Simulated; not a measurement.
Amorphous silicon nitride (Si$_{24}$N$_{32}$), 56 atoms at 3.07 g/cm³, one PBE-relaxed geometry, zone centre. Methods: PBE, scalar-relativistic without spin-orbit coupling; r2SCAN, scalar-relativistic without spin-orbit coupling; HSE06, scalar-relativistic without spin-orbit coupling. Plane waves to 420 eV (r2SCAN 500 eV); exact exchange is cut at the cell's faces. At PBE the levels at the filled edge of the gap are localised (band-tail or defect states), and the nearest spread-out levels lie 2.9 eV apart at the zone centre. The higher rungs were started with moments on some atoms, which died out.

It comes from a melt-quench run on a machine-learned potential (CHGNet), relaxed afterwards by DFT. N atoms were pushed apart under 1.9 Å during the dynamics, to hinder bonds among them. The hot cell started wider than the set density and was brought back towards it in steps. It is the lowest in DFT energy of 2 quenches. It is a model cell: composition and starting density were chosen by hand, and all elements were melted together. No dispersion term was used. A short ab initio anneal came between quench and relaxation. Its density started from a set value of 3.08 and ended at 3.07 g/cm³. Cooling (nominally 300 K/ps over its main leg) ran many orders faster than in experiment, which tends to leave more defects and strain. A cell of this size samples the disorder only roughly. The volume was free in the relaxation, at fixed shape. Stress components on the final sampling reach 4.3 GPa.

The relaxation ran on one k-point at (1/4, 1/4, 1/4). At PBE the level gap is 2.53 eV on a 2×2×2 Γ-centred mesh, and the spacing at the zone centre alone 2.59 eV.

Problem. What zone-centre spacing does r2SCAN give, roughly?

Solution. 3.04 eV (+0.45 eV against PBE).

Problem. What zone-centre spacing does HSE06 give, roughly?

Solution. 3.95 eV (+1.36 eV against PBE).

The highest filled and the lowest empty state spread over these numbers of atoms (participation numbers): PBE: 3.8 and 28.9; r2SCAN: 3.6 and 29.6; HSE06: 3.6 and 28.9.
